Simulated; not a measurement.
Step 1 of the relaxation of Hf on the Si site in 3C silicon carbide, charge 0: positions (Å) and forces (eV/Å). Calculation: PBE, PAW (plane waves to 420 eV). 2×2×2 shifted k-points, no spin polarisation. The relaxation began from host sites, with small random moves. Other starts of this defect can end lower.

```
64
Lattice="8.7600 0.0000 0.0000 0.0000 0.0000 -8.7600 0.0000 8.7600 0.0000" Properties=species:S:1:pos:R:3:forces:R:3 pbc="T T T"
Hf     0.0085     0.0114     0.0583    0.4795    1.8990   -2.3094
Si     0.0173     2.2449    -2.2070   -0.0792   -1.2784    0.4707
Si     2.1598     2.2171     0.0442    1.1508   -0.7543   -0.8638
Si     2.1387    -0.0271    -2.2054    1.5841   -0.0265    0.6243
C      1.1439     3.3197    -1.0970   -1.3257   -0.5368    0.2737
C      1.1218     1.0674    -3.2389   -0.8767    1.1561   -1.4740
C      3.3187     1.0621    -1.1322   -1.3155    0.4415    0.8703
C      3.2845     3.2765    -3.2822   -0.0369    0.2680   -0.1452
Si    -0.0029     4.3758    -0.0074   -0.1439    0.4018    0.4512
Si     0.0137     6.5712    -2.1316   -0.8995   -0.0597   -1.4040
Si     2.2072     6.5912     0.0534   -1.2706   -1.1462   -1.4609
Si     2.1901     4.3715    -2.1870    0.5420    0.6675   -0.3243
C      1.0460     7.6768    -1.1275    4.2965   -3.5560   -2.1169
C      1.0976     5.4772    -3.2933   -0.2754   -0.1617    0.4791
C      3.2895     5.4692    -1.0898   -0.2970    0.3240    0.1472
C      3.2904     7.6696    -3.2906   -0.3089   -0.2970   -0.1979
Si    -0.0056     0.0051    -4.3752   -0.1060   -0.1423    0.4361
Si     0.0523     2.1802    -6.5423   -1.4823    0.3528    0.0458
Si     2.1937     2.1847    -4.3737   -0.0646   -0.1461    0.1255
Si     2.2159    -0.0539    -6.5746   -0.9497    1.5901    0.8527
C      1.0988     3.2912    -5.4803    0.1086   -0.1236    0.8494
C      1.1111     1.1270    -7.6169    3.8955    3.1881    3.3449
C      3.2880     1.1022    -5.4705    0.0986   -0.6064   -0.2506
C      3.2804     3.2878    -7.6722    0.3185    0.2198    0.4226
Si     0.0033     4.3759    -4.3727   -0.0284    0.1821   -0.1932
Si    -0.0272     6.5430    -6.5238    0.1630    0.3905   -1.3001
Si     2.1936     6.5618    -4.3804   -0.2163    0.3931   -0.0732
Si     2.1902     4.3762    -6.5618    0.1540   -0.0909   -0.1182
C      1.0403     7.6628    -5.4995    1.1907   -0.0755    0.7176
C      1.0736     5.4427    -7.6192    0.4120    0.7315   -0.5873
C      3.2888     5.4673    -5.4724   -0.0572    0.2736   -0.2686
C      3.2359     7.6883    -7.6905    1.6852   -0.3613    0.7217
Si     4.3791     0.0048     0.0075    0.5492   -0.2394   -1.0773
Si     4.3728     2.1872    -2.1946    0.2324   -0.1504    0.0828
Si     6.6037     2.1889    -0.0496   -0.1811    0.1084    0.4696
Si     6.5581     0.0099    -2.2480   -0.3306   -0.0465    1.3584
C      5.4743     3.2761    -1.0936   -0.0515    0.3778   -0.2018
C      5.4778     1.1009    -3.2788   -0.3949    0.1924   -0.7393
C      7.6602     1.0678    -1.1483   -2.4744    3.6937   -2.5900
C      7.6596     3.2803    -3.2905    0.3253    0.4992   -0.1199
Si     4.3748     4.3874     0.0001    0.1768   -0.3460   -0.0505
Si     4.3761     6.5619    -2.1904   -0.0332    0.1064   -0.0678
Si     6.5712     6.5123    -0.0163   -0.5111    1.8955    0.6104
Si     6.5689     4.3792    -2.1989   -0.2491    0.0601    0.2792
C      5.4915     7.6231    -1.1346   -0.2739    0.6681    0.8225
C      5.4693     5.4683    -3.2829    0.0626   -0.0059   -0.3423
C      7.6227     5.5094    -1.0699    1.4086   -1.7024   -1.0128
C      7.6386     7.7108    -3.2567    0.9575   -1.4929   -0.9375
Si     4.3815    -0.0034    -4.3882   -0.0108    0.2799    0.4107
Si     4.3861     2.1918    -6.5637    0.0934   -0.0463   -0.5501
Si     6.5780     2.1925    -4.3834   -0.4803   -0.1481    0.2845
Si     6.5252     0.0185    -6.5347    1.0492   -0.4956   -1.2455
C      5.4770     3.2807    -5.4673    0.0481    0.2438   -0.1814
C      5.5119     1.1017    -7.7119   -0.6927   -0.0440    0.9594
C      7.6259     1.0649    -5.4409    0.9583    0.8034   -0.5546
C      7.6418     3.3295    -7.6322    0.9990   -1.4126   -0.9266
Si     4.3737     4.3829    -4.3857    0.2272   -0.2463    0.2731
Si     4.3846     6.5748    -6.5760   -0.1446   -0.1340   -0.0650
Si     6.5780     6.5666    -4.3778    0.0357    0.1702    0.3430
Si     6.5741     4.3858    -6.5755   -0.4826    0.1641    0.4641
C      5.4808     7.6625    -5.4814   -0.5044   -0.1531    0.1335
C      5.4776     5.4802    -7.6719   -0.3734   -0.2064    0.2735
C      7.6729     5.4762    -5.4791   -0.5668   -0.4387    0.7529
C      7.7077     7.6497    -7.7043   -5.7129   -5.0708    5.3989
```

The cell's energy here lies 3.65 eV above the relaxed end, reached after 5 steps.
